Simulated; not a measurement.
Defect: interstitial H in hcp Zn, neutral cell. These are PBE, PAW (plane waves to 420 eV) values and carry that method's errors.

Settings: 36 host sites, the relaxed PBE lattice, a 2×2×2 k-point mesh shifted by half a step along c, smearing 0.10 eV, spin-restricted, no image-charge correction. No zero-point or tunnelling terms. Sites that were not tried may lie lower.

The step: a concerted move, in which H travels most; the atom moves 1.40 Å along (0.00, 0.00, 0.28) of the unit cell; the moving atom starts with neighbours 3 Zn at 1.84, Zn at 1.99 Å and ends with 3 Zn at 1.85, Zn at 1.96 Å. On the band's own sampling the forward barrier is 0.084 eV. Harmonic modes of the moving H atom alone, all others held, come from finite differences of 0.015 Å. The saddle point's order was not checked, and it lies on a symmetry element of the cell, where a band can be held.

### Question
Which three frequencies does the atom have at the start and at the saddle point?

### Answer
start 20.3, 21.4, 21.6 THz; saddle point 6.0i, 38.2 and 38.7 THz.

### Question
What attempt frequency and zero-point change of the barrier follow from these modes alone?

### Answer
ν = (20.3 × 21.4 × 21.6) / (38.2 × 38.7) ≈ 6.3 THz. The zero-point energy changes the barrier by h/2 × (76.9 − 63.3) THz = 0.028 eV. One atom's modes give a rough prefactor, not that of the whole cell.
